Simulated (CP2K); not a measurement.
Worked example: self-consistent single point of Al2Pd (P1, 3 atoms in the cell) in CP2K.

Method: PBEsol, GPW, DZVP-MOLOPT-SR-GTH basis, GTH-PBE potentials (GTH_POTENTIALS) in CP2K 2026.2.

The change in words: atoms moved at random. Reference geometry:
```
CELL_PARAMETERS angstrom
      4.17127     0.00000     0.00000
      2.08564     3.61243     0.00000
      2.08564     1.20414     3.40583
ATOMIC_POSITIONS crystal
  Al 0.25000 0.25000 0.25000
  Al 0.75000 0.75000 0.75000
  Pd 0.00000 0.00000 0.00000
```

Reference input (self-consistent single point, DFT PBEsol, GPW, DZVP-MOLOPT-SR-GTH basis, GTH-PBE potentials (GTH_POTENTIALS)): CUTOFF = 500 Ry; REL_CUTOFF = 60 Ry; SMEAR/METHOD = GAUSSIAN; SIGMA = 0.136 eV; KPOINTS/SCHEME = MONKHORST-PACK 7 7 7; XC_FUNCTIONAL = PBE:PBESOL; Al/BASIS_SET = DZVP-MOLOPT-SR-GTH; Al/POTENTIAL = GTH-PBE-q3; Pd/BASIS_SET = DZVP-MOLOPT-SR-GTH; Pd/POTENTIAL = GTH-PBE-q18; METHOD = GPW; EPS_DEFAULT = 1e-10. This run's input differs from it in these lines:

```diff
@@ -71,5 +71,5 @@
       SCALED
-      Al       0.25000000     0.25000000     0.25000000
-      Al       0.75000000     0.75000000     0.75000000
-      Pd       0.00000000     0.00000000     0.00000000
+      Al       0.23476700     0.26528500     0.24210000
+      Al       0.76397900     0.74862800     0.75352500
+      Pd       0.00125300    -0.01391300     0.00437500
     &END COORD
```

Output, abridged:

```
 SCF WAVEFUNCTION OPTIMIZATION

  Step     Update method      Time    Convergence         Total energy    Change
     1 NoMix/Diag. 0.20E+00      -     1.17771391      -131.9010715000 -1.32E+02
     2 Broy./Diag. 0.20E+00      -     0.26306402      -136.5497677352 -4.65E+00
     3 Broy./Diag. 0.20E+00      -     0.04069134      -132.1465557399  4.40E+00
     4 Broy./Diag. 0.20E+00      -     0.02861853      -131.3390602480  8.07E-01
     5 Broy./Diag. 0.20E+00      -     0.01339948      -131.0596393637  2.79E-01
     6 Broy./Diag. 0.20E+00      -     0.00174990      -131.3194830476 -2.60E-01
   [... 3 lines left out ...]
    10 Broy./Diag. 0.20E+00      -     0.00002239      -131.3239074550 -9.97E-04
    11 Broy./Diag. 0.20E+00      -     0.00000507      -131.3238278068  7.96E-05
    12 Broy./Diag. 0.20E+00      -     0.00000129      -131.3238247516  3.06E-06
    13 Broy./Diag. 0.20E+00      -     0.00000009      -131.3238341616 -9.41E-06
  *** SCF run converged in    13 steps ***

  Overlap energy of the core charge distribution:               0.00000000000057
  Self energy of the core charge distribution:               -234.20748078006861
  Core Hamiltonian energy:                                     54.98820750541670
  Hartree energy:                                              61.99556825590260
  Exchange-correlation energy:                                -14.09945149927509
  Smearing free energy correction:                             -0.00067764296932
  Fermi energy:                                                 0.30956319804099

  Total energy:                                              -131.32383416163574
  Total energy (extrapolated to sigma->0):                   -131.32349534015108

                     Mulliken Population Analysis

   [... lines left out ...]

 STRESS| Analytical stress tensor [bar]
 STRESS|                        x                   y                   z
 STRESS|      x        1.06458252591E+04   2.22077912406E+04   1.69208928967E+04
 STRESS|      y        2.22077912406E+04   3.22937018560E+04  -8.03638596948E+03
 STRESS|      z        1.69208928967E+04  -8.03638596948E+03   2.68908133352E+03
 STRESS| 1/3 Trace                                             1.52095361496E+04
```

The run converged in 13 iterations. Against the reference run the free energy goes up by 18.2 meV/atom, the pressure goes from 0.96 to 1.52 GPa and the largest force goes from 0.000 to 0.719 eV/Å.

The starting cell comes from a database of computed structures (which also holds hypothetical and non-ambient phases and stackings), without a prior relaxation at this level. For this run, on top of that: atoms moved at random. Spin polarisation is off. Values carry the incompleteness of an atom-centred basis. The potentials were made for another functional than the one used.

Cost on one core of a shared machine: roughly 60 s.
